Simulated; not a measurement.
Surface energy of the (311) surface of fcc Pt in its 1x1 cell, outermost plane spacing 1.20 Å in the ideal cut, worked from total energies, which count from the potentials' own zero.

Computed with PBE (plane waves to 420 eV, PAW).

Set-up: 9 atoms, 9.6 Å thick at the start (thin: gaps and levels are the slab's own); mesh 14x8x1; 0.1 eV smearing; dipole correction on; all atoms relaxed; held to the part of the start's symmetry that mesh and held atoms allow; no spin, no spin-orbit, no U.

| quantity | value |
|---|---|
| slab, Pt9 | -112704.2048 eV |
| bulk cell, Pt, on the slab's in-plane mesh | -12523.0169 eV |
| area of one face | 13.068 Å² |

Task: What surface energy follows, as the mean over the slab's two faces?

Result: the slab holds N = 9 bulk cells, so E(slab) − N·E(bulk) = 2.947 eV. Divided by 2A = 26.14 Å² this is 112.8 meV/Å², and with 1 eV/Å² = 16.02 J/m², γ = 1.81 J/m².
